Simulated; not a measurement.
Consider a (111) superlattice of 5 double layers of BP and 4 of AlN (both in the zinc blende type), in-plane lattice that of AlN; the cell holds B5P5Al4N4 (AlN held in this type, which need not be the stable form).

These are PBE (plane waves to 420 eV, PAW) values and carry that method's errors. Spin–orbit coupling is left out; PBE gaps are too small against experiment. Its k-point mesh 9×9×1, Fermi–Dirac width 0.01 eV.

Predict its period and gap.


- period = 23.86 Å
- in-plane lattice vector = 3.113 Å
- strain of bulk BP held on this lattice, in plane and along the normal = -3.20 %, then +0.66 %
- PBE gap of the superlattice over the mesh and listed points off it = closed, bands overlapping by 1.0 eV
- slope of the mean potential energy in BP = -1.5 MV/cm × e
- slope of the mean potential energy in AlN = +6.7 MV/cm × e
